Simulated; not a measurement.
# BAs: thickness series

Start from BAs in the zinc blende structure (space group F-43m, No. 216).

```yaml
crystal:
  lattice:
    - [0.00000, 2.40467, 2.40467]
    - [2.40467, 0.00000, 2.40467]
    - [2.40467, 2.40467, 0.00000]
  atoms:
    - { symbol: As, position: [0.75000, 0.75000, 0.75000] }
    - { symbol: B, position: [0.00000, 0.00000, 0.00000] }
```

Cartesian axes are those of the cell as printed.

Free-standing slabs (2 atom(s) a layer) normal to [110] with 15 Å of vacuum; in-plane cell held at bulk.

Method: PBE/PAW, without spin-orbit coupling.

Notes on the quantities. excess energy per area of both faces: slab less bulk energy over the cell's area: twice a surface energy; uncertain by up to 0.06 J/m²; layer's space group: with vacuum.

| change | excess energy per area of both faces | layer's space group | band gap |
|---|---|---|---|
| base | – | – | 1.21 eV |
| 1 layer | – | Pmm2 (No. 25) | zero |
| 2 layers | 2.07 J/m² | Pmn2_1 (No. 31) | 1.17 eV |
| 3 layers | 2.97 J/m² | Pmm2 (No. 25) | zero |
| 4 layers | … | Pmn2_1 (No. 31) | 0.48 eV |
| 5 layers | 2.94 J/m² | Pmm2 (No. 25) | 0.46 eV |
| 6 layers | 2.92 J/m² | Pmn2_1 (No. 31) | 0.42 eV |
| 7 layers | … | Pmm2 (No. 25) | 0.20 eV |

Task: Fill in the withheld entries from the trend.

Result: 
- 4 layers, excess energy per area of both faces: 2.89 J/m²
- 7 layers, excess energy per area of both faces: 2.93 J/m²

The excess energy carries the mismatch between the slab's and the bulk's meshes. Stability against distortions was not tested. All final runs are without spin polarisation. The zero or small gap of BAs can change with the level of theory.
